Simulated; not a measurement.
Functionals compared on H on the 1x1 (111) surface of fcc Au (the real clean face reconstructs), one in a 2x2 cell, started at the site 'hollow Au-Au-Au over Au at depth 2.4 Å', in the program (plane waves, PAW). The structure was relaxed with PBE; the other rows are single points on it, each with its references at the same level. Cutoff 420 eV (500 eV for r2SCAN).

Set-up: 17 atoms, 7.2 Å thick at the start under the adsorbate (thin: gaps and levels are the slab's own); mesh 6x6x1; 0.1 eV smearing; dipole correction on; 8 atoms held, the rest relaxed; symmetry of the start imposed; no spin, no spin-orbit, no U, no dispersion correction. At the end it is bonded to 3 Au. In PBE this state lies 0.04 eV over the lowest of the starts that converged ('hollow Au-Au-Au over Au at depth 4.8 Å'). These notes are the PBE run's. Adsorption energies are against ½ H2(g). A negative adsorption energy means that the adsorbate is more stable on the surface than in its reference.

```json
[
 {"functional": "PBE", "adsorption energy (eV)": "0.21", "work function of the top face (eV)": "5.09", "change of the work function (eV)": "-0.04", "rough cost of the single point": "–"},
 {"functional": "RPBE", "adsorption energy (eV)": "0.38", "work function of the top face (eV)": "4.92", "change of the work function (eV)": "-0.03", "rough cost of the single point": "around 110 core-seconds (rough)"},
 {"functional": "r2SCAN", "adsorption energy (eV)": "?", "work function of the top face (eV)": "?", "change of the work function (eV)": "?", "rough cost of the single point": "around 4 core-minutes (rough)"}
]
```

Problem. Fill in the missing entries.

Solution. 
- r2SCAN, adsorption energy (eV): 0.21
- r2SCAN, work function of the top face (eV): 5.12
- r2SCAN, change of the work function (eV): -0.02

The program is a quantum-chemistry and plane-wave code.
